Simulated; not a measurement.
Consider the following.

```yaml
crystal:
  lattice:
    - [0.00484, 2.11099, 2.11099]
    - [2.11099, 0.00484, 2.11099]
    - [2.11099, 2.11099, 0.00484]
  atoms:
    - { symbol: Mg, position: [0.00000, 0.00000, 0.00000] }
    - { symbol: O, position: [0.50000, 0.50000, 0.50000] }
```

Level of theory: PBEsol, rigid bands (plane waves, PAW, scalar-relativistic). Condition of this run: uniaxial stress along [111] of -1 GPa (compression positive) (the target of the relaxation). Cell: cell and atoms relaxed with PBEsol, then loaded as said.

What conductivity effective mass do dilute electrons have at 300 K?

0.35 mₑ.

Predict the hole conductivity mass at 300 K from the conductivity along a cubic axis (n e² τ/σ_xx). Is it the same along [111] and across it?

2.3 mₑ from σ_xx. It isn't the same in all directions: holes are heavier along [111], the stress axis, than across it.

And the band gap?

4.59 eV at this level; semilocal functionals usually fall short of the measured gap.

Rigid bands, one relaxation time for all states, no polarons. Spin-orbit coupling is left out.
